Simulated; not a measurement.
Consider the following.

```
CELL_PARAMETERS angstrom
      3.43402     0.00000     0.03434
     -1.71701     2.97395    -0.01717
      0.13329     0.00000    13.32941
ATOMIC_POSITIONS crystal
  Te 0.65740 0.33186 0.38621
  Te 0.32554 0.66814 0.88621
  Te 0.34260 0.66814 0.61379
  Te 0.67446 0.33186 0.11379
  Mo 0.66743 0.33486 0.75000
  Mo 0.33257 0.66514 0.25000
```

No spin polarisation.

Level of theory: plane-wave PAW DFT at the PBEsol-D3(BJ) level (unnamed code 420 eV), spin-orbit coupling left out. k-mesh 11×11×3 (Γ-centred); smearing 0.05 eV (Fermi–Dirac).

Q: What is the computed pressure (mean of the normal stresses, compression positive)?

A: 0.05 GPa.

Q: What is the computed space group?

A: C2/c (No. 15).

The cells carry an imposed strain or load. No phonon test of stability was made. The cell was made from MoTe2 (space group P6_3/mmc, No. 194; layered, stacked along the Cartesian z axis) by this change: tensor shear ε_xz = +1.00 %.
